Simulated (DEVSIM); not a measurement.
Device: GaP n-p junction from an implanted or diffused profile, at 300 K.

```csv
layer (left to right),material,thickness (μm),Na (cm⁻³),τn (s),τp (s)
1,GaP,47.0,1e15,1.2e-6,1.2e-6
```

Added donor profile: 4.1e18 cm⁻³ × exp(−(x − 0 μm)²/(2·(0.076 μm)²)). Left contact: ohmic. Right contact: ohmic. Voltage is applied to the left contact. Recombination: SRH at mid-gap, Auger. Mobility is μmin + (μ − μmin)/(1 + (N/Nref)^α).

This is a model device: material constants are rounded textbook-type values typed into the input, and sizes, dopings and lifetimes were drawn at random. Values at 300 K.

```csv
parameter,GaP
gap (eV),2.26
affinity (eV),3.8
permittivity,11.1
Nc (cm⁻³),1.8e19
Nv (cm⁻³),1.9e19
μn (cm²/Vs),250
μp (cm²/Vs),150
"μn,min",10
"μp,min",10
"Nref,n",4.4e18
"Nref,p",1e18
αn,0.8
αp,0.85
Cn (cm⁶/s),1e-30
Cp (cm⁶/s),1e-30
```

Model (solved in DEVSIM): 1D drift-diffusion, Boltzmann statistics, complete ionisation; no tunnelling, impact ionisation, image-force lowering or self-heating.

The doping Na of layer 1 was swept, all else fixed.

```csv
doping Na of layer 1 (cm^-3),dark forward voltage at 1 A/cm² (V),potential step across the device at zero bias (V)
3e13,…,1.876
1e14,1.848,1.908
3e14,1.834,1.936
1e15,1.828,1.967
3e15,1.831,1.995
1e16,1.844,2.027
3e16,1.860,2.055
```

Task: Some entries are withheld; supply them.

Result: 
- 3e13, dark forward voltage at 1 A/cm² (V): 1.882
